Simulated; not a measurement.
## What uniaxial strain ε_xx = −1.74 % does to Mg2Ge

Base system: Mg2Ge in the anti-fluorite structure (space group Fm-3m, No. 225; a = 6.421 Å). Axes: x, y, z lie along the cube axes.

Perturbation: the cell is compressed by 1.74 % along x with no lateral relaxation, atoms relaxed at fixed cell.

Level of theory: PBE, PAW, 420 eV (spin-orbit coupling left out). k-mesh 9×9×9 (Γ-centred); smearing 0.05 eV (Fermi–Dirac).

The volume per atom shrinks by 0.38 Å³, from 22.06 Å³ to 21.68 Å³ and the space group changes from Fm-3m (No. 225) to I4/mmm (No. 139). The shortest interatomic distance decreases by 0.016 Å, from 2.780 Å to 2.764 Å and the energy rises by 2.3 meV/atom. The pressure (mean of the normal stresses, compression positive) goes from zero to 0.91 GPa and the band gap decreases by 0.115 eV (0.17 eV → 0.05 eV). The gap character amounts to indirect, Γ → M and the smallest direct gap goes up by 0.04 eV to 0.99 eV. The electron mass goes from 0.55 mₑ along k, 0.19 mₑ across (at X) to 0.53 mₑ along k, 0.19 mₑ across (at X) and the valence-band top at Γ (three highest levels, from the VBM) goes from 0.00, 0.00, 0.00 eV to 0.00, -0.08, -0.08 eV. The stress (xx, yy, zz, yz, xz, xy; compression positive) is (1.93, 0.40, 0.40, 0.00, 0.00, 0.00) GPa.

Final structure:

```
CELL_PARAMETERS angstrom
      0.00000     3.21062     3.21062
      3.15476     0.00000     3.21062
      3.15476     3.21062     0.00000
ATOMIC_POSITIONS crystal
  Ge 0.00000 0.00000 0.00000
  Mg 0.25000 0.25000 0.25000
  Mg 0.75000 0.75000 0.75000
```

Effective masses come from finite differences of ±0.01 Å⁻¹. Along k means along the line from Γ to the band edge. Stability against distortions was not tested. The zero or small gap of Mg2Ge can change with the level of theory. k-point labels follow each cell's own Brillouin zone.
